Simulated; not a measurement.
hypothetical P6_3mc GeSe with two functionals, isotropic strain −5.48 %

The parent structure is GeSe in the wurtzite structure (space group P6_3mc, No. 186; a = 4.790 Å, c = 5.862 Å; a hypothetical phase, not in the database extracts checked).

(Cell as relaxed with PBE.)

Levels (PAW, earlier PAW set): PBE (420 eV, without spin-orbit coupling); PBEsol (420 eV, without spin-orbit coupling).

Each level relaxes its own structure.

```tsv
base	PBE	PBEsol
volume per atom	29.12 Å³	27.31 Å³
lattice parameter a	479.0 pm	471.0 pm
band gap	0.92 eV	0.54 eV
```

One thing is altered: an isotropic linear strain of −5.48 %; the atoms relax in the strained cell.

```csv
quantity,PBE,PBEsol
largest internal atomic displacement,0.105 Å,[?]
energy relative to the base (free energy F),+101 meV/atom,[?]
"pressure (mean of the normal stresses, compression positive)",8.3 GPa,[?]
band gap,zero,[?]
```

Predict the PBEsol column.


- largest internal atomic displacement, PBEsol: 0.112 Å
- energy relative to the base (free energy F), PBEsol: +111 meV/atom
- pressure (mean of the normal stresses, compression positive), PBEsol: 9.8 GPa
- band gap, PBEsol: zero

PBE's largest internal atomic displacement lies 0.007 Å below PBEsol's; PBE's energy relative to the base lies 10 meV/atom below PBEsol's; PBE's pressure lies 1.5 GPa below PBEsol's; the two agree on the band gap. Neither level is exact; PBEsol is the comparison here, not a measurement.

The mesh was chosen for an insulator and is coarse for the gapless case. Under the strain the PBEsol structure leaves the wurtzite type: its Ge and Se atoms flatten into common layers, with space group P6_3/mmc (No. 194). The PBE structure moves the same way but stays P6_3mc. Stability against distortions was not tested. All final runs are without spin polarisation. The zero or small gap of GeSe under isotropic strain −5.48 % can change with the level of theory.
